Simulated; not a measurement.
SrZrO3, pressure series

The parent structure is SrZrO₃ (space group P4mm, No. 99; a = 4.111 Å, c = 4.192 Å; a cell from a computed database, its experimental status unchecked).

Cell and atoms are relaxed at each pressure.

Levels (PAW): PBEsol (420 eV, without spin-orbit coupling); HSE06 (420 eV, no spin-orbit coupling).

Band gaps by level, all at the geometries relaxed with PBEsol:

```
case               PBEsol    HSE06
----------------  -------  -------
base              3.35 eV  4.96 eV
pressure −2 GPa   3.32 eV  4.93 eV
pressure −1 GPa   3.34 eV      [?]
pressure 0.3 GPa  3.36 eV  4.97 eV
pressure 0.7 GPa  3.37 eV  4.97 eV
pressure 3 GPa    3.39 eV      [?]
pressure 5 GPa    3.41 eV  5.03 eV
pressure 7.5 GPa  3.44 eV  5.07 eV
```

**Question.** What belongs in the blanks?

**Answer.** 
- pressure −1 GPa, HSE06: 4.94 eV
- pressure 3 GPa, HSE06: 5.01 eV

Single points use the geometry relaxed with PBEsol. HSE06 was sampled on its mesh, a few special points and the semilocal edge points, so its gap is an upper bound. Load acts through the strain it causes; cell and atoms are relaxed under it. Whether these cells are dynamically stable was not tested. Competing high-pressure phases were not computed.
